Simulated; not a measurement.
**Energy of HfSi (space group No. 221) less that of HfSi (space group No. 62), by level of theory**

The No. 221 phase is a hypothetical CsCl-type cell. No measured value is used here.

```
level (code)         value (meV/atom)
-------------------  ----------------
PBE                      570
PBEsol                     …
PBE-D3(BJ)               588
r²SCAN                   663
HSE06                    713
PBE0                       …
```

Some entries are withheld; supply them.


- PBEsol, value (meV/atom): 579
- PBE0, value (meV/atom): 754

Density-functional levels without +SOC have no spin–orbit coupling. HSE06, PBE0: hybrids on metals are sensitive to the k mesh and can open a false gap. Values are at the level's own relaxed cell; HSE06 at the r²SCAN cell; PBE0 at the r²SCAN cell. The program's density-functional and Hartree–Fock values are scalar-relativistic unless marked +SOC, with PAW data made under PBE.
